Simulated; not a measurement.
## Short convergence ladders for YZnCuP2 (P3m1, 5 atoms in the cell)

```
CELL_PARAMETERS angstrom
      3.97527     0.00000     0.00000
     -1.98763     3.44268     0.00000
      0.00000     0.00000     6.56420
ATOMIC_POSITIONS crystal
  Y  0.33333 0.66667 0.98454
  Zn 0.00000 0.00000 0.37651
  Cu 0.66667 0.33333 0.63951
  P  0.66667 0.33333 0.25670
  P  0.00000 0.00000 0.74274
```

Base method: LDA (PW92), default PAW files made with PBE (plane waves).

Base settings: basis.ecutwfc = 420 eV; kpoints.mp_grid.grid = 7 7 4; hamiltonian.xc = lda; hamiltonian.pseudopotentials = {kind: paw} (the program's default PAW files); scf.occupations.method = gaussian; scf.occupations.width = 0.1 eV.

Core times come from one kind of shared machine, to one figure; runs under 30 s give none.

**Zone-centre phonons against the cutoff**

In this ladder: phonons.method = dfpt.

The mesh stays at the base's, so the ladder's end is converged at best in this setting alone.

Frequencies are those of the unrelaxed cell, without the LO-TO term of polar crystals.

Only quantities that move along the ladder and can be compared are tabulated.

| basis.ecutwfc | lowest optical frequency (cm⁻¹) | core time / last (rough) |
|---|---|---|
| 210 eV | -18.6 | 0.3 |
| 250 eV | 89.1 | 0.3 |
| 295 eV | 78.3 | 0.4 |
| 355 eV | 74.4 | 0.5 |
| 420 eV | 74.9 | 0.6 |
| 505 eV | 75.0 | 0.8 |
| 630 eV | 75.0 | 1 |

Coarsest basis.ecutwfc that holds the lowest optical frequency within 5 cm⁻¹ of the last step, with all finer ones: 295 eV, at about 0.4 of the last step's time; the step before is off by 14 cm⁻¹.

**Zone-centre phonons against the mesh**

In this ladder: phonons.method = dfpt.

Frequencies are those of the unrelaxed cell, without the LO-TO term of polar crystals.

Only quantities that move along the ladder and can be compared are tabulated.

```tsv
kpoints.mp_grid.grid	highest zone-centre frequency (cm⁻¹)	lowest optical frequency (cm⁻¹)	core time / last (rough)
3 3 2	307.0	65.2	0.07
4 4 2	306.4	70.8	0.1
5 5 3	310.6	73.8	0.2
6 6 3	311.6	74.8	0.3
9 9 5	313.5	74.9	1
```

State of the highest zone-centre frequency at the end of the ladder: still drifting one way, by 2.9 cm⁻¹ over the last two steps, so the last step is no safe reference.

Coarsest kpoints.mp_grid.grid that holds the lowest optical frequency within 2 cm⁻¹ of the last step, with all finer ones: 5 5 3, at about 0.2 of the last step's time; the step before is off by 4.1 cm⁻¹.

Two neighbours can agree and both be off: 3 3 2 and 4 4 2 differ by 0.6 cm⁻¹ in the highest zone-centre frequency, yet lie about 7.1 cm⁻¹ from the last step.

**The force threshold of a relaxation**

On YZnCuP₂ (P3m1, 5 atoms in the cell): one atom moved by 0.15 angstrom.

In this ladder: relax = atoms.

The mesh stays at the base's, so the ladder's end is converged at best in this setting alone.

Only quantities that move along the ladder and can be compared are tabulated.

| relax.f_tol | free energy less the last step's (meV/atom) | largest force left (eV/Å) | relaxation steps |
|---|---|---|---|
| 0.2 eV/Å | 0.23 | 0.1007 | 5 |
| 0.1 eV/Å | 0.00 | 0.0099 | 5 |
| 0.05 eV/Å | 0.00 | 0.0104 | 5 |
| 0.03 eV/Å | 0.01 | 0.0105 | 6 |
| 0.02 eV/Å | 0.01 | 0.0106 | 6 |
| 0.01 eV/Å | 0.00 | 0.0021 | 6 |
| 0.005 eV/Å | 0.00 | 0.0024 | 6 |
| 0.002 eV/Å | 0.00 | 0.0002 | 7 |
| 0.001 eV/Å | 0.00 | 0.0004 | 7 |

Coarsest relax.f_tol that holds the free energy within 0.1 meV/atom of the last step, with all finer ones: 0.1 eV/Å; the step before is off by 0.23 meV/atom.

Coarsest relax.f_tol that holds the largest force left within 0.005 eV/Å of the last step, with all finer ones: 0.01 eV/Å; the step before is off by 0.010 eV/Å.

On the base run: the starting cell comes from a database of computed structures (which also holds hypothetical and non-ambient phases and stackings), without a prior relaxation at this level. Its lattice was rescaled by up to half a per cent. Spin polarisation is off. In the base run, with a pressure of about -7 GPa the cell is away from its equilibrium volume at this level.

Keys are those of the program.
